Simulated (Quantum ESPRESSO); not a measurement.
**Short convergence ladders for ZnS (P3m1, 4 atoms in the cell)**

```yaml
crystal:
  lattice:
    - [1.90045, -3.29168, 0.00000]
    - [1.90045, 3.29168, 0.00000]
    - [0.00000, 0.00000, 6.22870]
  atoms:
    - { symbol: Zn, position: [0.66667, 0.33333, 0.50803] }
    - { symbol: Zn, position: [0.33333, 0.66667, 0.00000] }
    - { symbol: S, position: [0.66667, 0.33333, 0.87500] }
    - { symbol: S, position: [0.33333, 0.66667, 0.37500] }
```

Base method: PBEsol, GBRV 1.5 ultrasoft (PBESOL) pseudopotentials (plane waves; Quantum ESPRESSO).

Base settings: ecutwfc = 50 Ry; ecutrho = 250 Ry; occupations = smearing; smearing = fd; degauss = 0.00147 Ry; potentials = {Zn: zn_pbesol_v1.uspp.F.UPF, S: s_pbesol_v1.4.uspp.F.UPF}; K_POINTS = automatic 3 3 2 0 0 0; conv_thr = 1e-10 Ry; mixing_beta = 0.5.

The count of work is k-points × plane waves × bands × iterations; it is no time. Core times come from one kind of shared machine, to one figure; runs under 30 s give none.

**The cutoff for other potential files**

Level: DFT, PBEsol, plane waves, PSlibrary PAW (PBE) pseudopotentials.

In this ladder: pseudopotentials = {Zn: Zn.pbe-dn-kjpaw_psl.1.0.0.UPF, S: S.pbe-n-kjpaw_psl.1.0.0.UPF}; input_dft = pbesol. Moved along: ecutrho.

The second cell is the first with its lattice scaled by 0.98.

The mesh stays at the base's, so the ladder's end is converged at best in this setting alone.

Only quantities that move along the ladder and can be compared are tabulated; the gap is left out on so coarse a mesh.

| ecutwfc | free energy less the last step's (meV/atom) | energy of the compressed cell less the first (meV/atom) | pressure (GPa) | largest difference of a force vector from the last step's (eV/Å) | count of work / last | core time / last (rough) |
|---|---|---|---|---|---|---|
| 22 Ry | 7783.73 | 49.76 | -283.01 | 0.055 | 0.11 | – |
| 28 Ry | 1141.73 | 9.24 | -60.56 | 0.018 | 0.15 | 0.3 |
| 35 Ry | 92.61 | 15.19 | -5.58 | 0.001 | 0.21 | – |
| 42 Ry | 45.61 | 15.40 | -0.41 | 0.001 | 0.27 | 0.5 |
| 50 Ry | 29.84 | 15.48 | -1.20 | 0.001 | 0.35 | 0.5 |
| 60 Ry | 6.94 | 15.51 | -0.68 | 0.000 | 0.47 | 0.4 |
| 75 Ry | 3.50 | 15.45 | -0.39 | 0.000 | 0.65 | 0.8 |
| 100 Ry | 0.00 | 15.44 | -0.36 | 0.000 | 1.0 | 1 |

Coarsest ecutwfc that holds the pressure within 1 GPa of the last step, with all finer ones: 42 Ry, at 0.27 of the last step's count of work; the step before is off by 5.2 GPa.

Coarsest ecutwfc that holds the energy of the compressed cell less the first within 1 meV/atom of the last step, with all finer ones: 35 Ry, at 0.21 of the last step's count of work; the step before is off by 6.2 meV/atom.

Coarsest ecutwfc that holds the forces within 0.005 eV/Å of the last step, with all finer ones: 35 Ry, at 0.21 of the last step's count of work; the step before is off by 0.018 eV/Å.

At the lowest cutoff the pressure lies 283 GPa under the last step's, the usual sign of Pulay stress in an incomplete plane-wave basis.

**The cutoff for other potential files**

Level: DFT, PBEsol, plane waves, PSlibrary PAW (PBE, semicore) pseudopotentials.

In this ladder: pseudopotentials = {Zn: Zn.pbe-spn-kjpaw_psl.1.0.0.UPF, S: S.pbe-n-kjpaw_psl.1.0.0.UPF}; input_dft = pbesol. Moved along: ecutrho.

The second cell is the first with its lattice scaled by 0.98.

The mesh stays at the base's, so the ladder's end is converged at best in this setting alone.

Only quantities that move along the ladder and can be compared are tabulated; the gap is left out on so coarse a mesh.

| ecutwfc | free energy less the last step's (meV/atom) | energy of the compressed cell less the first (meV/atom) | pressure (GPa) | largest difference of a force vector from the last step's (eV/Å) | count of work / last | core time / last (rough) |
|---|---|---|---|---|---|---|
| 38 Ry | 7546.10 | 29.99 | -318.84 | 0.089 | 0.12 | 0.2 |
| 47 Ry | 1085.34 | 53.91 | -61.95 | 0.025 | 0.15 | 0.2 |
| 59 Ry | 144.92 | 17.67 | -3.25 | 0.003 | 0.21 | 0.3 |
| 72 Ry | 93.09 | 16.91 | -1.66 | 0.001 | 0.28 | 0.3 |
| 85 Ry | 40.20 | 17.38 | -1.57 | 0.001 | 0.36 | 0.4 |
| 102 Ry | 12.93 | 17.27 | -0.41 | 0.000 | 0.47 | 0.4 |
| 128 Ry | 5.69 | 17.28 | -0.28 | 0.000 | 0.65 | 0.7 |
| 170 Ry | 0.00 | 17.28 | -0.15 | 0.000 | 1.0 | 1 |

Coarsest ecutwfc that holds the energy of the compressed cell less the first within 0.2 meV/atom of the last step, with all finer ones: 85 Ry, at 0.36 of the last step's count of work and about 0.4 of the last step's time; the step before is off by 0.36 meV/atom.

Coarsest ecutwfc that holds the pressure within 1 GPa of the last step, with all finer ones: 102 Ry, at about 0.4 of the last step's time; the step before is off by 1.4 GPa.

Coarsest ecutwfc that holds the forces within 0.01 eV/Å of the last step, with all finer ones: 59 Ry, at 0.21 of the last step's count of work and about 0.3 of the last step's time; the step before is off by 0.025 eV/Å.

At the lowest cutoff the pressure lies 319 GPa under the last step's, the usual sign of Pulay stress in an incomplete plane-wave basis.

**The relaxed cell against the cutoff**

On ZnS (P6_3mc, 4 atoms in the cell): atoms on their sites.

In this ladder: calculation = vc-relax; tprnfor = default; tstress = default. Moved along: ecutrho.

The mesh stays at the base's, so the ladder's end is converged at best in this setting alone.

Only quantities that move along the ladder and can be compared are tabulated; the gap is left out on so coarse a mesh.

```tsv
ecutwfc	relaxed volume (Å³/atom)	relaxation steps	core time / last (rough)
25 Ry	14.883	7	0.1
30 Ry	17.279	3	0.1
35 Ry	18.914	5	0.2
42 Ry	19.394	5	0.3
50 Ry	19.339	5	0.4
60 Ry	19.420	5	0.3
75 Ry	19.368	5	0.8
100 Ry	19.406	5	1
```

Coarsest ecutwfc that holds the relaxed volume within 0.097 Å³/atom of the last step, with all finer ones: 42 Ry, at about 0.3 of the last step's time; the step before is off by 0.49 Å³/atom.

At the lowest cutoff the cell relaxes to a volume 23 % smaller than at the highest.

On the base run: the starting cell has typed, rounded lattice constants, without a prior relaxation at this level. Its lattice was rescaled by up to half a per cent. One atom was moved a little off its site on purpose.
